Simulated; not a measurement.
A set of cells, compared by their H–C–H angle.

Cell A: a slab of SiO2 (quartz, P3₂21) cut along (0001), 76 atoms, hexagonal cell of 9.84 Å (83.8 Å²), symmetry P1 within 0.02 Å, 9.8 Å thick under 18 Å of vacuum, in-plane vectors held at the crystal's; planes from bottom to top: H8O8 | Si4 | O4 × 2 | Si4 | O8 | Si4 | O4 × 2 | Si4 | H8O8 | CH3; added, foreign or displaced atoms, above the top plane and within the planes: seven times O bound to 2 Si at 1.63 Å; four times OH bound through O to 1 Si at 1.65 Å; OH bound through O to 1 Si at 1.63 Å; O bound to 2 Si at 1.62 Å; OH bound through O to 1 Si at 1.64 Å; eight times H bound to 1 O at 0.99 Å and others; spin state with PBE: net moment 1.0 μB a cell, k-point mesh 3×3×1.
```xyz
76
Lattice="9.8351 0.0000 0.0000 -4.9175 8.5174 0.0000 0.0000 0.0000 27.7793" Properties=species:S:1:pos:R:3 pbc="T T T"
Si    -1.1907     1.8980    10.1562
Si     2.4654    -0.1987    11.9966
Si    -0.8132     2.1189    15.6201
Si     1.6412     2.1761    13.7771
Si    -3.6610     6.1633    10.1632
Si    -0.0210     4.0541    12.0067
Si    -3.2762     6.3743    15.6259
Si    -0.8189     6.4208    13.7830
Si     3.7136     1.9110    10.1586
Si     7.3739    -0.2053    11.9992
Si     4.0983     2.1369    15.6270
Si     6.5482     2.1581    13.7863
Si     1.2691     6.1513    10.1626
Si     4.9089     4.0612    12.0049
Si     1.6458     6.3669    15.6193
Si     4.1073     6.4386    13.7744
O      0.1546     1.3766     9.3878
O      7.9324     0.5162    10.6523
O      7.6432     2.7574     9.1773
O     -0.8985     2.7926    11.4916
O     -3.3607     7.0845    11.4688
O      1.5472     0.8525    12.8318
O      3.0598     0.5085    10.6559
O     -1.2519     7.7433    12.9353
O      8.0704     2.3237    14.3183
O      8.6876     0.7244    16.4299
O      0.7262     2.0009    15.1118
O     -0.9266     3.4562    16.5738
O      3.1623     2.3424    14.3112
O      1.1925     3.5005    12.9469
O     -2.2830     5.7726     9.3495
O      5.5174     4.7649    10.6688
O      5.0688     6.9304     9.2160
O     -0.9544     5.0894    12.8497
O      0.5515     4.7751    10.6657
O      5.6383     6.5676    14.2908
O      6.3299     4.9539    16.4016
O     -3.5158     7.6744    16.6022
O     -1.7239     6.2965    15.1294
O      0.7133     6.5541    14.2927
O      2.6132     2.6814     9.2095
O      4.0044     2.8255    11.4719
O      5.0963     1.5251     9.3498
O      6.4455     0.8323    12.8455
O      1.5775     7.0496    11.4906
O      3.6772     7.7657    12.9337
O      5.6355     1.9957    15.1230
O      3.7335     0.7464    16.4338
O      3.9734     3.4800    16.5691
O      6.1012     3.4815    12.9516
O      2.6091     5.6213     9.3883
O      0.2672     7.0127     9.1863
O      3.9835     5.1120    12.8324
O      3.1959     6.3019    15.1151
O      1.3973     7.6575    16.6044
O      1.4347     4.9379    16.3876
H      0.9543     1.9409     9.2553
H      6.7175     2.4159     9.1428
H      9.4789     0.1500    16.5571
H     -1.7979     3.9142    16.5905
H     -2.1782     4.8037     9.2051
H      5.0993     7.9148     9.2047
H      5.4404     4.5382    16.5119
H     -2.7580     8.3074    16.6295
H      2.6426     3.6668     9.2029
H      5.2039     0.5564     9.2086
H      4.5210     0.1735    16.5807
H      3.1030     3.9449    16.5645
H      3.4103     6.1839     9.2574
H     -0.6568     6.6680     9.1463
H      2.1497     8.2935    16.6475
H      0.5475     4.5249    16.5205
C     -3.5229     2.0212    18.7328
H     -3.8438     3.0585    18.7160
H      5.5873     1.2350    18.9223
H     -2.4710     1.7746    18.6235
```

Cell B: a slab of SiO2 (quartz, P3₂21) cut along (0001), 75 atoms, hexagonal cell of 9.84 Å (83.8 Å²), symmetry P1 within 0.02 Å, 9.5 Å thick under 17 Å of vacuum, in-plane vectors held at the crystal's; planes from bottom to top: H8O8 | Si4 | O4 × 2 | Si4 | O8 | Si4O4 × 2 | H7O8 | CH3, its two faces unlike (dipole correction applied); added, foreign or displaced atoms, above the top plane and below the bottom plane and within the planes: six times OH bound through O to 1 Si at 1.64 Å; three times O bound to 2 Si at 1.63 Å; five times OH bound through O to 1 Si at 1.65 Å; H bound to 1 O at 1.00 Å; two times H bound to 1 O at 0.99 Å; H bound to 1 O at 0.98 Å and others; spin state with PBE: run without spin, k-point mesh 3×3×1.
```xyz
75
Lattice="9.8351 0.0000 0.0000 -4.9175 8.5174 0.0000 0.0000 0.0000 26.6287" Properties=species:S:1:pos:R:3 pbc="T T T"
Si    -1.3132     1.8436    10.1122
Si     2.4003    -0.2752    11.9181
Si    -0.8292     1.9690    15.5927
Si     1.5516     2.1202    13.6258
Si    -3.7355     6.0892    10.0688
Si    -0.1742     4.0132    11.9639
Si    -3.5076     6.3406    15.5876
Si    -1.0263     6.3100    13.8036
Si     3.6705     1.8258    10.1049
Si     7.2128    -0.2281    11.9508
Si     3.9379     2.0847    15.5347
Si     6.4592     2.1393    13.8142
Si     1.1334     6.1163    10.1367
Si     4.8683     3.9971    11.9411
Si     1.5318     6.2718    15.5628
Si     3.9881     6.3956    13.6536
O      0.0370     1.2631     9.3938
O      7.7178     0.5062    10.5888
O      7.5907     2.7340     9.0919
O     -1.0221     2.7261    11.4574
O     -3.4234     7.0251    11.3582
O      1.4576     0.8488    12.6188
O      3.1285     0.3803    10.6151
O     -1.4346     7.6606    12.9842
O      7.9611     2.3255    14.4025
O      8.6336     0.5561    16.3440
O      0.6513     1.8503    14.9501
O     -0.7176     3.2069    16.6735
O      3.0726     2.2779    14.1680
O      1.0725     3.4829    12.8781
O     -2.3785     5.7395     9.2056
O      5.5109     4.6719    10.6054
O      4.9426     6.8357     9.1650
O     -1.1312     5.0086    12.8242
O      0.3603     4.7642    10.6249
O      5.4999     6.5975    14.1964
O      5.8823     5.0319    16.4180
O     -3.6590     7.6792    16.5389
O     -1.9470     6.1383    15.1341
O      0.5042     6.4345    14.3148
O      2.4846     2.5678     9.2340
O      3.9881     2.7446    11.4072
O      5.0182     1.5167     9.2094
O      6.3650     0.8019    12.8850
O      1.3708     7.0480    11.4631
O      3.5584     7.7133    12.8026
O      5.5064     1.9897    15.1247
O      3.5804     0.6710    16.3091
O      3.7160     3.3896    16.4999
O      6.0291     3.4466    12.9448
O      2.5075     5.5417     9.4620
O      0.2092     6.9587     9.0727
O      3.9159     5.0641    12.7141
O      3.0450     6.2176    14.9640
O      1.3390     7.5704    16.5483
O      1.3797     4.8504    16.3636
H      0.8496     1.8126     9.2701
H      6.6566     2.4207     9.0361
H      9.4450     0.0056    16.5144
H     -2.2388     4.7723     9.0815
H      4.9598     7.8212     9.1689
H      5.0100     4.5710    16.4047
H     -2.8908     8.3014    16.5006
H      2.4976     3.5528     9.2370
H      5.1618     0.5545     9.0638
H      4.3664     0.1022    16.4595
H      2.8386     3.8580    16.4725
H      3.3022     6.1018     9.2851
H     -0.7251     6.6477     9.0219
H      2.1215     8.1711    16.5723
H      0.5269     4.3499    16.4687
C     -1.5325     3.3349    17.8602
H     -0.9757     3.9549    18.5716
H      7.3528     3.8197    17.6078
H     -1.7085     2.3471    18.3054
```

Plane-wave PAW calculations with the program, its default PAW set. Each column's cells are at rest at that level; cells on a host keep its relaxed lattice. Cells are local rest points, mostly with their start's symmetry. Larger cells are relaxed on a coarser mesh till forces fall under 0.03 eV/Å, which some starts already meet. The meshes named are those of the closing points. Atoms count as bonded under 1.18 times the sum of their covalent radii (1.35 for H and a metal); two metal atoms count in their first shell alone, and not where both have two or more other neighbours (but for close pairs of Ga, In, Hg or Tl). Mean, with the range where angles differ.

Values (°):

```json
[
 {"system": "A", "PBE+D3(BJ)": "120.0"},
 {"system": "B", "PBE+D3(BJ)": "109.9 (109.1 to 110.6)"}
]
```

With PBE+D3(BJ) the value of A exceeds that of B by 10.1°.
